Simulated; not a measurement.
# (GaAs)13/(InAs)5 zinc blende (110) superlattice on InAs (the substrate's cell is 0.2 % off cubic on its mesh, so the two in-plane strains differ)

A (110) superlattice of 13 layers of GaAs and 5 of InAs (both in the zinc blende type), in-plane lattice that of InAs; the cell holds Ga13As18In5; the substrate's cell, relaxed on its own mesh, departs from cubic by 0.2 %.

Values marked by level come from PBE (plane waves to 420 eV, PAW); r2SCAN (plane waves to 500 eV, PAW); HSE06 (plane waves to 420 eV, PAW); HSE06 with spin-orbit coupling (plane waves to 420 eV, PAW). Geometries and values that name no level are of the first. Values not marked SOC have no spin–orbit coupling; PBE gaps are too small against experiment. Its k-point mesh 7×5×1, Fermi–Dirac width 0.01 eV. HSE06 ran on meshes of its own (4×3×1); its edges and gaps are taken over the mesh and over extra points off it, mostly where PBE has its edges. The superlattice's gaps are upper bounds at each level: band edges can lie between the sampled points, so the true gap may be smaller or closed, and the small differences between levels are not resolved.

| Quantity | Result |
|---|---|
| period | 36.64 Å |
| in-plane lattice vector | 4.378 Å |
| strain of bulk GaAs held on this lattice, in plane and along the normal | +7.75 and +7.54 %, then -2.54 % |
| PBE gap of the superlattice over the mesh and listed points off it | 0.04 eV |
| HSE06 gap of the superlattice over the mesh and listed points off it | 0.06 eV |
| r2SCAN gap of the superlattice over the mesh and listed points off it | 0.05 eV |
| HSE06+SOC gap of the superlattice over the mesh and listed points off it | 0.10 eV |

```xyz
36
Lattice="4.3777 0.0000 0.0000 0.0000 6.1789 0.0000 0.0000 0.0000 36.6378" Properties=species:S:1:pos:R:3 pbc="T T T"
Ga     0.0000     0.0182    -0.0814
As     2.1889     1.4552    -0.0688
Ga     2.1889     3.0716     1.8759
As     0.0000     4.5614     1.8596
Ga     0.0000    -0.0205     3.8391
As     2.1889     1.4795     3.8508
Ga     2.1889     3.0692     5.8279
As     0.0000     4.5694     5.8222
Ga     0.0000    -0.0192     7.8026
As     2.1889     1.4805     7.8065
Ga     2.1889     3.0702     9.7846
As     0.0000     4.5701     9.7833
Ga     0.0000    -0.0190    11.7635
As     2.1889     1.4808    11.7635
Ga     2.1889     3.0702    13.7423
As     0.0000     4.5701    13.7436
Ga     0.0000    -0.0192    15.7243
As     2.1889     1.4805    15.7204
Ga     2.1889     3.0692    17.6991
As     0.0000     4.5694    17.7047
Ga     0.0000    -0.0205    19.6878
As     2.1889     1.4795    19.6761
Ga     2.1889     3.0716    21.6510
As     0.0000     4.5614    21.6673
Ga     0.0000     0.0182    23.6083
As     2.1889     1.4552    23.5957
In     2.1889     3.1683    25.6849
As     0.0000     4.7566    25.6671
In     0.0000     0.1078    27.8809
As     2.1889     1.6602    27.8999
In     2.1889     3.2053    30.0824
As     0.0000     4.7512    30.0824
In     0.0000     0.1078    32.2838
As     2.1889     1.6602    32.2648
In     2.1889     3.1683    34.4798
As     0.0000     4.7566    34.4976
```
